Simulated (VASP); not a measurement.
# Mg2Si: energy against strain

Mg2Si (antifluorite, Fm-3m, 20.348 Å³/atom and stress up to 0.01 GPa in the relaxed cell, cube axes along x, y and z) under an equal strain ε along x and y, with z held. LDA in VASP (plane waves, PAW), 480 eV, 8×8×8 Γ-centred mesh, Gaussian smearing 0.05 eV; ions are relaxed, or left where forces stay under 0.02 eV/Å, within the symmetry of each cell.

Here s stands for strain and y for E less E0.

| strain (%) | E less E0 (meV/atom) |
|---|---|
| -3.00 | ? |
| -1.50 | 4.52 |
| -1.00 | 1.99 |
| -0.50 | 0.50 |
| 0.00 | 0.00 |
| 0.50 | 0.48 |
| 1.00 | 1.90 |
| 1.50 | 4.22 |

Fit y of the 7 rows that show it with a parabola. Least squares gives y = 0.003 - 0.0786·s + 1.9410·s². Residuals (row less fit): 0.032, -0.033, -0.028, -0.003, 0.031, 0.035, -0.032; standard error 0.039 (degrees of freedom: 4). Twice the quadratic coefficient over the volume, 2 × 1.9410 meV × 10⁴ × 0.1602 / 20.348 Å³, is the elastic constants 2(C11 + C12) = 306 ± 3 GPa (± standard error of the fit, which holds the terms cut off).

Q: Predict the withheld y at s = -3.00 from the fit, and compare with the calculation.

A: y = 0.003 - 0.0786 × (-3.0) + 1.9410 × (-3.0)² = 17.708 meV/atom. The calculation gives 18.61 meV/atom, 0.902 meV/atom above the prediction (4.8 % of the range of y in the table). The row lies outside the fitted rows, so this is an extrapolation. From the scatter of the fitted rows alone, a prediction at this place has a standard error of 0.149 meV/atom, so the miss is 6.1 times that.

A polynomial of degree 3 through the 12 other runs of the series gives 18.60 there, so most of the miss is curvature that the fit leaves out. This level leaves no gap over 0.05 eV at strain -3.00, -1.50, -1.00 %. Rows are the converged runs of the series near zero and its far end, less any whose ions stayed unrelaxed beside relaxed ones; series whose fitted rows scatter by over a few per cent of the range, as at a crossing or softening among them, aren't shown in this form. Most that stay on the fit to the last digits aren't either.
